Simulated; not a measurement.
Consider a (111) superlattice of 4 double layers of MgS and 5 of CdS (both in the zinc blende type), in-plane lattice that of Ge; the cell holds Mg4S9Cd5 (MgS and CdS held in this type, which need not be the stable form). Offsets are the edge of CdS less that of MgS. Slopes are taken along the stacking axis, which points from cation to anion along the bonds parallel to it.

Levels used, each named beside its values: PBE (plane waves to 420 eV, PAW); HSE06 (plane waves to 420 eV, PAW). Geometries and values that name no level are of the first. No spin–orbit coupling; PBE gaps are too small against experiment. Its k-point mesh 9×9×1, Fermi–Dirac width 0.01 eV. HSE06 ran on meshes of its own (6×6×2); its edges and gaps are taken over the mesh and over extra points off it, mostly where PBE has its edges.

Question: Predict its period, layer strains, gap, potential slopes and valence offset.

Answer: 
- period = 30.55 Å
- in-plane lattice vector = 4.075 Å
- strain of bulk MgS held on this lattice, in plane and along the normal = +1.14 %, then -0.84 %
- strain of bulk CdS held on this lattice, in plane and along the normal = -2.76 %, then +2.34 %
- PBE gap of the superlattice over the mesh and listed points off it = 1.34 eV
- slope of the mean potential energy in MgS = +1.5 MV/cm × e
- slope of the mean potential energy in CdS = -1.3 MV/cm × e
- valence offset, CdS less MgS (PBE) = +0.83 eV
- valence offset, CdS less MgS (HSE06 edges on the PBE line-up) = +0.90 eV
